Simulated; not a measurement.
## Fe2O3, pressure series

Base system: Fe2O3 in the corundum structure (space group R-3c, No. 167; a = 4.774 Å, c = 13.312 Å (hexagonal axes); ferromagnetic, low-spin iron with about 0.9 μB per Fe).

Cell and atoms are relaxed at each pressure.

Method: PBE (PAW, no spin-orbit coupling), earlier PAW set.

Notes on the quantities. enthalpy: H = E + PV relative to the base's energy.

```
change                 enthalpy  c/a ratio     density
----------------  -------------  ---------  ----------
base                          –      2.789  6.06 g/cm³
pressure 3 GPa    +0.16 eV/atom      2.790  6.13 g/cm³
pressure 7 GPa    +0.38 eV/atom      2.792           ?
pressure 15 GPa   +0.80 eV/atom      2.795  6.38 g/cm³
pressure 30 GPa   +1.56 eV/atom      2.802  6.66 g/cm³
pressure 50 GPa   +2.53 eV/atom          ?           ?
pressure 75 GPa   +3.69 eV/atom      2.826  7.32 g/cm³
pressure 100 GPa  +4.79 eV/atom      2.846           ?
```

Q: Complete the table.

A: 
- pressure 7 GPa, density: 6.21 g/cm³
- pressure 50 GPa, c/a ratio: 2.811
- pressure 50 GPa, density: 6.98 g/cm³
- pressure 100 GPa, density: 7.63 g/cm³

Load acts through the strain it causes; cell and atoms are relaxed under it. Stability against distortions was not tested. Competing high-pressure phases were not computed. No Hubbard U is applied and the magnetic state is the run's own (ferromagnetic, low-spin and metallic); antiferromagnetic order and high-spin iron are not part of this series. At ambient pressure, real Fe2O3 (hematite) is an antiferromagnetic insulator with high-spin iron, and its cell is clearly larger and less dense than the base here.
